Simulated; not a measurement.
## Migration barriers: P vacancy in NbP (I4_1md), neutral cell

Defect migration in NbP (I4_1md): P vacancy, neutral cell. All values below come from PBE, PAW (plane waves to 420 eV).

Cell of 48 host sites held at the relaxed PBE lattice; a 2×2×2 k-point mesh shifted by half a step; Fermi-Dirac width 0.10 eV, spin-restricted; finite-size errors left in. No zero-point or tunnelling terms. Forms of the defect that were not tried may lie lower.

Barriers: single points on a 3×4×3 k-point mesh shifted by half a step at the bands' geometries (they differ from the bands' own by up to 0.14 eV, and are uncertain by about as much).

| Route | Start site over the lowest site run (eV) | Hop (Å) | Forward barrier (eV) | Backward barrier (eV) | Neighbours at the start | Neighbours at the saddle | Saddle order | Forward, on the band's own sampling (eV) |
|---|---|---|---|---|---|---|---|---|
| a nearby P atom hops onto the vacant site | 0.02 | 3.22 | 1.92 | 1.94 | 2 Nb at 2.53, 2 Nb at 2.55, 2 Nb at 2.57; P at 3.28 Å | 2 Nb at 2.42, 2 Nb at 2.54, 2 Nb at 2.76; P at 2.41 Å | first order | 2.07 |

Paths come from CI-NEB runs.
